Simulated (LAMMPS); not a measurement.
LAMMPS input (classical MD, pair style sw, file CdTeZnSeHgS0.sw):

```
units metal
atom_style atomic
atom_modify map array
boundary p p p
read_data cell.data
pair_style sw
pair_coeff * * CdTeZnSeHgS0.sw Cd Te Zn Se Hg S
mass 1 112.4140
mass 2 127.6000
mass 3 65.3800
mass 4 78.9710
mass 5 200.5920
mass 6 32.0600
neighbor 1.5 bin
neigh_modify every 1 delay 0 check yes one 6000 page 200000
timestep 0.002
compute xu all property/atom xu yu zu
thermo_style custom step temp pe etotal enthalpy press vol lx ly lz
thermo_modify norm no flush no
thermo 1000
fix br all box/relax aniso 0 vmax 0.001
min_style cg
minimize 0 0.0001 3000 15000
unfix br
velocity all create 925 2420861 dist gaussian mom yes
fix md0 all npt temp 925 2960 0.1 iso 30000 30000 1.0 drag 2.0
run 1500
unfix md0
fix md0 all npt temp 2960 2960 0.1 iso 30000 30000 1.0 drag 2.0
run 1000
unfix md0
fix md0 all npt temp 2960 2960 0.1 iso 30000 30000 1.0
run 3000
unfix md0
change_box all x scale 1.03 y scale 1.03 z scale 1.03 remap
displace_atoms all random 0.6 0.6 0.6 2420861 units box
min_style cg
minimize 0 1 40 200
velocity all create 925 2420861 dist gaussian mom yes
fix md0 all npt temp 925 3515 0.1 iso 30000 30000 1.0 drag 2.0
run 1500
unfix md0
fix md0 all npt temp 3515 3515 0.1 iso 30000 30000 1.0 drag 2.0
run 1000
unfix md0
fix md0 all npt temp 3515 3515 0.1 iso 30000 30000 1.0
run 3000
unfix md0
fix md0 all nvt temp 2960 2130 0.1
run 2000
unfix md0
fix md0 all npt temp 2130 2130 0.1 iso 0 0 1.0 drag 1.0
run 5000
unfix md0
fix md0 all npt temp 2130 2130 0.1 iso 0 0 1.0
run 15000
unfix md0
change_box all x final 0 47.23015 y final 0 47.22656 z final 0 47.22798 remap units box
fix md0 all nvt temp 2130 2130 0.1
run 1500
unfix md0
fix vis all ave/time 2 1 2 c_thermo_press[*] file press.txt
fix md0 all nvt temp 2130 2130 1.0
run 30000
unfix md0
unfix vis
fix md0 all nve
run 4000
unfix md0
```

The data file holds a crystal of ZnSe (zinc blende) with 25 % of Se sites S, 4096 atoms. The run melts it hot and under pressure, then brings the melt to 2130 K within a few picoseconds and holds it there at 0 GPa, where it stays liquid.

Problem. Estimate the enthalpy per atom, the first peak of g(r), Se-Zn, the coordination number of Se by Zn for this model.

Solution. enthalpy per atom: -1.624 ± 0.001 eV; first peak of g(r), Se-Zn: 2.57 Å, height 3.8; coordination number of Se by Zn: 3.81 (counted to 3.42 Å).

Caution: a run this short can hold a crystal over, or a liquid under, the potential's melting point.
